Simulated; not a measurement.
**BeTe: uniaxial strain ε_zz = +5.20 %**

Take BeTe in the zinc blende structure (space group F-43m, No. 216; a = 5.664 Å) as the base. Axes: x, y, z lie along the cube axes.

It is then changed as follows: the cell is stretched by 5.20 % along z with no lateral relaxation; the atoms relax in the strained cell.

The values are results of DFT with PBE, PAW potentials and a 420 eV plane-wave cutoff, scalar-relativistic without spin-orbit coupling, not measurements. Γ-centred 10×10×10 mesh, Fermi–Dirac width 0.05 eV.

```csv
quantity,base,changed,shift
space group,F-43m (No. 216),I-4m2 (No. 119),–
shortest interatomic distance,2.452 Å,2.496 Å,+0.0432 Å
energy relative to the base (free energy F),0 meV/atom,+18 meV/atom,+18 meV/atom
"pressure (mean of the normal stresses, compression positive)",0.00 GPa,-2.59 GPa,-2.59 GPa
band gap,2.03 eV,1.95 eV,-0.08 eV
gap character,–,"indirect, Γ → X",–
electron mass,"1.9 mₑ along k, 0.26 mₑ across (at X)","2.4 mₑ along k, 0.27 mₑ across (at X)",–
"valence-band top at Γ (three highest levels, from the VBM)","0.00, 0.00, 0.00 eV","0.00, 0.00, -0.28 eV",–
"valley order (the lowest conduction-band minima on the path, energy above the VBM, named in the base's zone)",X along ⟨100⟩ 2.03 eV; L along ⟨111⟩ 3.04 eV,X along [010] 1.95 eV; X along [001] 2.27 eV; L along [111] 2.74 eV; Γ 3.23 eV,–
"stress (xx, yy, zz, yz, xz, xy; compression positive)",–,"(-1.53, -1.53, -4.70, 0.00, 0.00, 0.00) GPa",–
```

Spin-orbit coupling, missing from the scalar runs, can matter with Te. Masses are band curvatures over ±0.01 Å⁻¹ around the edge. Along k means along the line from Γ to the band edge. No phonon test of stability was made. Labels are those of the standard path for the cell's own space group.
